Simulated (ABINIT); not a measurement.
ABINIT run on MgH₂ (P4_2/mnm, 6 atoms in the cell): self-consistent single point.

Level of theory: LDA (PW92), PAW (JTH v2.0 LDA PAW) (plane waves; ABINIT).

```
MgH2
1.0
    4.53220     0.00000     0.00000
    0.00000     4.53220     0.00000
    0.00000     0.00000     3.02965
Mg H
2 4
Direct
  0.50000   0.50000   0.50000
  0.00000   0.00000   0.00000
  0.69557   0.69557   0.00000
  0.30443   0.30443   0.00000
  0.80443   0.19557   0.50000
  0.19557   0.80443   0.50000
```

Reference input (self-consistent single point, DFT, PBE, plane waves, PAW (JTH v2.0 PBE PAW)): pseudos = [Mg.GGA_PBE-JTH.xml, H.GGA_PBE-JTH.xml]; ecut = 30 Ha; pawecutdg = 60 Ha; pawxcdev = 0; ixc = 11; occopt = 1; ngkpt = 6 6 9; nshiftk = 1; shiftk = 0 0 0; potentials = JTH v2.0 PBE PAW; nband = 14; kptopt = 1. This run's input differs from it in these lines:

```diff
@@ -1,4 +1,4 @@
-# MgH2, JTH v2.0 PBE PAW
+# MgH2, JTH v2.0 LDA PAW
 pp_dirpath "./"
-pseudos "Mg.GGA_PBE-JTH.xml, H.GGA_PBE-JTH.xml"
+pseudos "Mg.LDA_PW-JTH.xml, H.LDA_PW-JTH.xml"
 acell 3*1.0 Angstrom
@@ -22,3 +22,3 @@
 pawxcdev 0
-ixc 11
+ixc 7
 occopt 1
```

Its files differ too (potentials: JTH v2.0 PBE PAW → JTH v2.0 LDA PAW).

Output, abridged:

```
--- !BeginCycle
solver: {iscf: 17, nstep: 100, nline: 4, wfoptalg: 10, }
tolerances: {toldfe: 1.00E-09, }
...

     iter   Etot(hartree)      deltaE(h)  residm     nres2
 ETOT  1  -126.01894383523    -1.260E+02 8.731E+00 4.135E+00
 ETOT  2  -129.34545214827    -3.327E+00 2.326E-02 1.131E+01
 ETOT  3  -129.34442757391     1.025E-03 4.338E-03 1.043E+01
 ETOT  4  -129.31887599303     2.555E-02 1.582E-03 2.740E-01
 ETOT  5  -129.31877491204     1.011E-04 7.656E-04 7.699E-02
   [... 2 lines left out ...]
 ETOT  8  -129.31871843439    -1.803E-07 4.896E-05 2.029E-05
 ETOT  9  -129.31871840772     2.667E-08 9.577E-05 5.744E-07
 ETOT 10  -129.31871840730     4.143E-10 4.227E-05 3.827E-08
 ETOT 11  -129.31871840718     1.237E-10 4.592E-05 2.455E-09
 At SCF step   11, etot is converged :
  for the second time, diff in etot=  1.237E-10 < toldfe=  1.000E-09

 Cartesian components of stress tensor (hartree/bohr^3)
  sigma(1 1)=  9.95915257E-05  sigma(3 2)=  0.00000000E+00
  sigma(2 2)=  9.95915257E-05  sigma(3 1)=  0.00000000E+00
  sigma(3 3)=  1.24071692E-04  sigma(2 1)=  0.00000000E+00

 ----iterations are completed or convergence reached----

 reduced coordinates (array xred) for    6 atoms
       0.500000000000      0.500000000000      0.500000000000
       0.000000000000      0.000000000000      0.000000000000
       0.695570000000      0.695570000000      0.000000000000
       0.304430000000      0.304430000000      0.000000000000
       0.804430000000      0.195570000000      0.500000000000
       0.195570000000      0.804430000000      0.500000000000
   [... lines left out ...]
 Fermi (or HOMO) energy (eV) =   0.70133   Average Vxc (eV)=  -8.53830
   [... lines left out ...]
local_psp           : -1.00211150577596E+02
total_energy        : -1.29318709718297E+02
total_energy_eV     : -3.51894105042449E+03
...

-Cartesian components of stress tensor (GPa)         [Pressure= -3.1702E+00 GPa]
- sigma(1 1)=  2.93008335E+00  sigma(3 2)=  0.00000000E+00
- sigma(2 2)=  2.93008335E+00  sigma(3 1)=  0.00000000E+00
- sigma(3 3)=  3.65031459E+00  sigma(2 1)=  0.00000000E+00

 Calculation completed.
```

The run converged in 11 iterations. Against the reference run the pressure goes from -0.70 to -3.17 GPa, the largest force goes from 0.003 to 0.009 eV/Å and the gap on the mesh goes from 3.869 to 3.511 eV.

The starting cell comes from a database of computed structures (which also holds hypothetical and non-ambient phases and stackings), without a prior relaxation at this level. Its lattice was rescaled by a random factor within 2.5 % of one. With a pressure of about -3 GPa the cell is away from its equilibrium volume at this level.

Cost on one core of a shared machine: roughly 50 s.
